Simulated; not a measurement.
## SiSe2, response to strain

The parent structure is SiSe2 (space group Ibam, No. 72; a = 6.615 Å, b = 11.269 Å, c = 5.933 Å; made of chains). Axes: x, y, z lie along a, b, c of the conventional cell.

Strains are applied to the cell and any free atomic positions relax; under biaxial strain the out-of-plane vector relaxes too.

All numbers come from PBE, without spin-orbit coupling.

Candidates:
(a) biaxial strain −1.25 %, plane normal [001], relaxed out of plane
(b) biaxial strain −4.58 %, plane normal [001], relaxed out of plane
(c) strain tensor (xx, yy, zz, yz, xz, xy) = (+1.14, +0.56, +1.01, +0.93, +0.23, +0.10) %

Notes on the quantities. energy relative to the base: free energy F.

**Question.** Order them by energy relative to the base, highest first.

**Answer.** (b) biaxial strain −4.58 %, plane normal [001], relaxed out of plane (+1.6 meV/atom), (c) strain tensor (xx, yy, zz, yz, xz, xy) = (+1.14, +0.56, +1.01, +0.93, +0.23, +0.10) % (+0.9 meV/atom), (a) biaxial strain −1.25 %, plane normal [001], relaxed out of plane (+0.1 meV/atom)

A biaxial case was relaxed in a doubled cell and then solved in the primitive one. No phonon test of stability was made. No dispersion term is included, though the crystal is made of layers, chains or molecules, so its spacings can come out too wide.
